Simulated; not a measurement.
Consider ZrC in the rock salt structure (space group Fm-3m, No. 225; a = 4.709 Å; relaxed with 0.1 eV smearing). Axes: x, y, z lie along the cube axes.

Computed with PBE, without spin-orbit coupling.

Strains are applied to the cell and any free atomic positions relax.

One change was made to it. Results:

```tsv
quantity	base	after
energy relative to the base (free energy F)	0 meV/atom	+1.8 meV/atom
pressure (mean of the normal stresses, compression positive)	0.0 GPa	0.0 GPa
```

### Question
Name the change that was made.
(A) tensor shear ε_xy = +0.86 %
(B) tensor shear ε_xy = +1.14 %
(C) tensor shear ε_xy = +1.71 %
(D) tensor shear ε_xy = +0.29 %

### Answer
A, tensor shear ε_xy = +0.86 %. For comparison, the energy relative to the base in the other runs: tensor shear ε_xy = +1.14 % gives +3.2 meV/atom; tensor shear ε_xy = +1.71 % gives +7.3 meV/atom; tensor shear ε_xy = +0.29 % gives +0.2 meV/atom.

No phonon test of stability was made. The final runs are not spin-polarised.
